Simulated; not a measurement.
Functionals compared on the (111) surface of polar orthorhombic HfO2 (a metastable polymorph) in its 1x1 cell (cut with top plane O, bottom plane 2 O), relaxed from an ideal cut (the real face may reconstruct), with unlike faces, outermost plane spacing 0.28 Å in the ideal cut, in the program (plane waves, PAW). The structure was relaxed with PBE; the other rows are single points on it, each with its references at the same level. Cutoff 420 eV (500 eV for r2SCAN). The surface energy is the mean of two unlike faces.

Set-up: 48 atoms, Hf16O32, 11.1 Å thick at the start; mesh 4x4x1; 0.025 eV smearing; dipole correction on; all atoms relaxed; no symmetry held; no spin, no spin-orbit, no U. These notes are the PBE run's.

```tsv
functional	surface energy (J/m²)	gap of the slab on its k-mesh (eV)	highest filled level below the top vacuum level (eV)	rough cost of the single point
PBE	1.16	3.08	6.91	–
LDA	1.64	2.96	7.28	about 11 core-minutes (a rough figure)
PBEsol	1.40	3.05	6.98	around 11 core-minutes (rough)
RPBE	0.92	3.14	6.75	roughly 11 core-minutes
r2SCAN	1.47	3.49	7.23	roughly 17 core-minutes
```

The program is a code for electronic structure.
